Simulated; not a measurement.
Start of a relaxation of (AlAs)4/(CdS)4 wurtzite (10-10) superlattice on AlAs (AlAs held in this type, which need not be the stable form):

```yaml
crystal:
  lattice:
    - [4.04208, 0.00000, 0.00000]
    - [0.00000, 6.64291, 0.00000]
    - [0.00000, 0.00000, 28.95062]
  atoms:
    - { symbol: Al, position: [0.00000, 0.00000, 0.00000] }
    - { symbol: As, position: [0.00000, 0.37600, 0.00000] }
    - { symbol: Al, position: [0.50000, 0.50000, 0.04030] }
    - { symbol: As, position: [0.50000, 0.87600, 0.04030] }
    - { symbol: Al, position: [0.50000, 0.00000, 0.12089] }
    - { symbol: As, position: [0.50000, 0.37600, 0.12089] }
    - { symbol: Al, position: [0.00000, 0.50000, 0.16119] }
    - { symbol: As, position: [0.00000, 0.87600, 0.16119] }
    - { symbol: Al, position: [0.00000, 0.00000, 0.24178] }
    - { symbol: As, position: [0.00000, 0.37600, 0.24178] }
    - { symbol: Al, position: [0.50000, 0.50000, 0.28208] }
    - { symbol: As, position: [0.50000, 0.87600, 0.28208] }
    - { symbol: Al, position: [0.50000, 0.00000, 0.36267] }
    - { symbol: As, position: [0.50000, 0.37600, 0.36267] }
    - { symbol: Al, position: [0.00000, 0.50000, 0.40297] }
    - { symbol: As, position: [0.00000, 0.87600, 0.40297] }
    - { symbol: Cd, position: [0.00000, 0.00000, 0.48630] }
    - { symbol: S, position: [0.00000, 0.37600, 0.48630] }
    - { symbol: Cd, position: [0.50000, 0.50000, 0.52934] }
    - { symbol: S, position: [0.50000, 0.87600, 0.52934] }
    - { symbol: Cd, position: [0.50000, 0.00000, 0.61541] }
    - { symbol: S, position: [0.50000, 0.37600, 0.61541] }
    - { symbol: Cd, position: [0.00000, 0.50000, 0.65845] }
    - { symbol: S, position: [0.00000, 0.87600, 0.65845] }
    - { symbol: Cd, position: [0.00000, 0.00000, 0.74452] }
    - { symbol: S, position: [0.00000, 0.37600, 0.74452] }
    - { symbol: Cd, position: [0.50000, 0.50000, 0.78756] }
    - { symbol: S, position: [0.50000, 0.87600, 0.78756] }
    - { symbol: Cd, position: [0.50000, 0.00000, 0.87363] }
    - { symbol: S, position: [0.50000, 0.37600, 0.87363] }
    - { symbol: Cd, position: [0.00000, 0.50000, 0.91667] }
    - { symbol: S, position: [0.00000, 0.87600, 0.91667] }
```

Method: PBE (plane waves to 420 eV, PAW). Scalar-relativistic, without spin–orbit coupling. Its k-point mesh 6×4×1, Fermi–Dirac width 0.01 eV.

Held fixed: cell quantities a, b, angles; free forces relaxed under 0.02 eV/Å.

**Question.** What does it relax into, and how much energy is released?

**Answer.** The energy falls by 0.647 eV, and the end has space group Pmc2_1, which the start had and the run cannot lower.

```yaml
crystal:
  lattice:
    - [4.04208, 0.00000, 0.00000]
    - [0.00000, 6.64291, 0.00000]
    - [0.00000, 0.00000, 28.95483]
  atoms:
    - { symbol: Al, position: [0.00000, 0.98774, 0.99990] }
    - { symbol: As, position: [0.00000, 0.35648, 0.00307] }
    - { symbol: Al, position: [0.50000, 0.47895, 0.04233] }
    - { symbol: As, position: [0.50000, 0.85360, 0.03850] }
    - { symbol: Al, position: [0.50000, 0.98027, 0.11956] }
    - { symbol: As, position: [0.50000, 0.35436, 0.12276] }
    - { symbol: Al, position: [0.00000, 0.47987, 0.16262] }
    - { symbol: As, position: [0.00000, 0.85422, 0.15974] }
    - { symbol: Al, position: [0.00000, 0.97987, 0.24035] }
    - { symbol: As, position: [0.00000, 0.35422, 0.24323] }
    - { symbol: Al, position: [0.50000, 0.48027, 0.28341] }
    - { symbol: As, position: [0.50000, 0.85436, 0.28020] }
    - { symbol: Al, position: [0.50000, 0.97895, 0.36063] }
    - { symbol: As, position: [0.50000, 0.35360, 0.36447] }
    - { symbol: Al, position: [0.00000, 0.48774, 0.40307] }
    - { symbol: As, position: [0.00000, 0.85648, 0.39990] }
    - { symbol: Cd, position: [0.00000, 0.00115, 0.48346] }
    - { symbol: S, position: [0.00000, 0.39350, 0.48037] }
    - { symbol: Cd, position: [0.50000, 0.52374, 0.52655] }
    - { symbol: S, position: [0.50000, 0.90301, 0.53279] }
    - { symbol: Cd, position: [0.50000, 0.01859, 0.61647] }
    - { symbol: S, position: [0.50000, 0.40152, 0.61034] }
    - { symbol: Cd, position: [0.00000, 0.51946, 0.65648] }
    - { symbol: S, position: [0.00000, 0.90155, 0.66240] }
    - { symbol: Cd, position: [0.00000, 0.01946, 0.74649] }
    - { symbol: S, position: [0.00000, 0.40155, 0.74057] }
    - { symbol: Cd, position: [0.50000, 0.51859, 0.78650] }
    - { symbol: S, position: [0.50000, 0.90152, 0.79263] }
    - { symbol: Cd, position: [0.50000, 0.02374, 0.87642] }
    - { symbol: S, position: [0.50000, 0.40301, 0.87018] }
    - { symbol: Cd, position: [0.00000, 0.50115, 0.91951] }
    - { symbol: S, position: [0.00000, 0.89350, 0.92260] }
```
